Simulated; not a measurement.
# CsCl-type SrO (model structure): properties by level of theory

| level (code) | lattice constant a (Å) | formation enthalpy (eV/atom) |
|---|---|---|
| LDA | 3.040 | -2.732 |
| PBE | 3.134 | [?] |
| PBEsol | 3.080 | -2.437 |
| rVV10 | 3.134 | [?] |
| r²SCAN | [?] | [?] |

### Question
What belongs in the gaps?

### Answer

- PBE, formation enthalpy (eV/atom): -2.305
- rVV10, formation enthalpy (eV/atom): -2.583
- r²SCAN, lattice constant a (Å): 3.103
- r²SCAN, formation enthalpy (eV/atom): -2.598

The program's density-functional and Hartree–Fock values are scalar-relativistic unless marked +SOC, with PAW data made under PBE.

A model structure was made by putting elements into a prototype or built by hand; it is no filed structure, need not be a known phase, and can be a saddle point held by its symmetry.
